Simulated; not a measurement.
# Worked sum: formation energy of Al_Ni + Ni_Al in AlNi (CsCl type, Pm-3m)

This concerns the formation energy of Al_Ni + Ni_Al in AlNi (CsCl type, Pm-3m). Reaction: 8 AlNi (CsCl type) → cell A.

A: a supercell of 16 sites of AlNi (CsCl type, Pm-3m) with Al on a Ni site (4 Ni at 2.33–2.58 Å and 6 Al at 2.60–2.68 Å); Ni on an Al site (4 Al at 2.33–2.56 Å and 7 Ni at 2.48–2.55 Å); the closest two of these centres are 2.3 Å apart; spin state with PBE: no moments.

Setting: static, neutral cells (PAW) whose structures rest at the PBE level. The program runs with its PAW set soft_1. Other levels take these structures. The lattices are those relaxed with PBE, so at other levels the solids can be strained. A dispersion term (D3(BJ), or D4 for r2SCAN) was computed beside these levels and is taken off wherever the name lacks it. Space groups of crystals are read within 0.01 Å. The cell is small for its defects, so this is an ordered compound on the host's lattice rather than an isolated defect. Cell A has symmetry R3m within 0.02 Å and got no random move, so less symmetric positions, which may lie lower, weren't tried.

Total energies of the cells in eV, at zero smearing width. They compare only within one column; the weights balance every element.

```
cell                   atoms  weight        r2SCAN
---------------------  -----  ------  ------------
A: AlNi:Al_Ni + Ni_Al     16      +1  -51094.06799
AlNi (CsCl type)          16      −1  -51096.36325
```

r2SCAN: (-51094.06799) − (-51096.36325) = 2.295 eV.
